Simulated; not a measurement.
Defect: interstitial B in hcp Ru, neutral cell. The step: a direct jump of one B atom; the atom moves 2.72 Å along (0.00, 1.00, 0.00) of the unit cell; the moving atom starts with neighbours 6 Ru at 2.02 Å and ends with 6 Ru at 2.02 Å. DFT values are from the program (plane-wave PAW, 420 eV unless said) in a cell of 36 host sites, spin-restricted, static, with no finite-size correction. Sites that were not tried may lie lower. For the PBE band: the saddle point's order was not checked, and it lies on a symmetry element of the cell, where a band can be held.

| Level | Forward barrier (eV) | Cost of the band or of the saddle's single point |
|---|---|---|
| CHGNet universal potential (has no charge state), its own band | 0.87 | - |
| PBE, a 2×2×2 k-point mesh shifted by half a step along c, band relaxed | 1.83 | roughly 40 core-minutes |
| PBE, a 4×4×4 k-point mesh shifted by half a step along c, same geometries | 1.96 | very roughly 11 core-minutes |
| r2SCAN at 500 eV, a 2×2×2 k-point mesh shifted by half a step along c, same geometries | (withheld) | very roughly 4 core-minutes |

### Question
Fill in the missing entries.

### Answer

- r2SCAN at 500 eV, a 2×2×2 k-point mesh shifted by half a step along c, same geometries, Forward barrier (eV): 1.74

The program is a code for electronic structure.
